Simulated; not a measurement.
Input for TiSe2 on HfS2 (HfS2 octahedral (1T); TiSe2 octahedral (1T); facing Se atop S, which symmetry holds and which is mostly a maximum against sliding; layers strained to one cell):

Input:
```yaml
crystal:
  lattice:
    - [3.617733969, 0.0, 0.0]
    - [-1.808866984, 3.133049521, 0.0]
    - [0.0, 0.0, 27.1]
  atoms:
    - { symbol: S, position: [0.666666667, 0.333333333, 0.326609017] }
    - { symbol: Hf, position: [0.0, 0.0, 0.380311705] }
    - { symbol: S, position: [0.333333333, 0.666666667, 0.43389892] }
    - { symbol: Se, position: [0.333333333, 0.666666667, 0.560680488] }
    - { symbol: Ti, position: [0.666666667, 0.333333333, 0.615831258] }
    - { symbol: Se, position: [0.0, 0.0, 0.671598512] }
  symmetry: { detect: true }
basis:
  ecutwfc: 500
  ecutrho_ratio: 4
  xc_grid: 4
kpoints:
  mp_grid: { grid: [15, 15, 1] }
hamiltonian:
  xc: r2scan
  dispersion: none
  pseudopotentials: { kind: paw }
scf:
  n_extra_bands: 19
  occupations: { method: fermi_dirac, width: 0.05 }
  convergence: { dr2_threshold: 0.000000001 }
output:
  eigenvalues: true
efield:
  axis: 3
  dipole_correction: true
```

All values below come from r2SCAN (plane waves to 500 eV, PAW). No spin–orbit coupling; the runs are not spin-polarised. Its k-point mesh 15×15×1, Fermi–Dirac width 0.05 eV. A dipole correction is on.

Problem. Write the closing report of this run, without the band table and long remarks, to eight decimals at most.

Solution. 
```
SCF converged after 14 iterations
an eigenvalue changed by more than its tolerance at an iteration that met the thresholds in force, so the SCF went on 2 times, its first undamped step at …
Free energy (F): -31014.497376 eV
Harris-Foulkes:  -31014.497376 eV  (|F-HF|=7.93e-10)
Internal energy: -31014.494303 eV  (E = F + TS)
E sigma→0 (E₀):  -31014.495839 eV
Entropy (-TS):   -0.003073 eV (-0.512 meV/atom)
Fermi energy:    1.016546 eV
Dipole field:    D = -0.001183 V/Å  (p = -0.002009 e·Å, saw-weighted, corrected)
Work function:   Φ+ = 5.5617 eV   Φ− = 5.5297 eV
Levels:          The Fermi level and band energies are counted from a zero that moves with the ramp; work functions are not
--- Per-component energies (eV) ---
  E_band       = -1906.487990
  E_kinetic    = 1142.389816
  E_local      = -92416.825405  (includes V_loc(G=0)·N_el)
  E_nonlocal   = -2377.177962
  E_hartree    = 45439.581511
  E_xc         = -757.032371
  E_vxc        = -827.158772  (∫ρ·V_xc dr)
  E_paw        = -13075.112805  (= ΣΔE_a)
  E_vpaw       = 1650.232126  (= ΣTr[D̂ρ^β])
  E_aug_tail   = -0.000337  (compensation charges beyond the density's cutoff)
  E_vtau       = 42.869893  (kinetic-family band-sum trace: ∫τ·v_τ [+ j·A + Jᵃ·Aᵃ] dr)
  E_efield     = 0.000001  (sawtooth field / dipole correction)
  E_vefield    = 0.020242  (∫n·V_field dr)
  E_ewald      = 31033.364258
  E_core_change = -3.681009  (= ΣΔE_core)
  E_smearing   = -0.003073  (= −TS)
  E_closure    = 0.000000  (closes the sum)
  Σ components = -31014.497376   (vs F -31014.497376, Δ=0.00e0)
```

Cost: roughly 80 core-seconds.
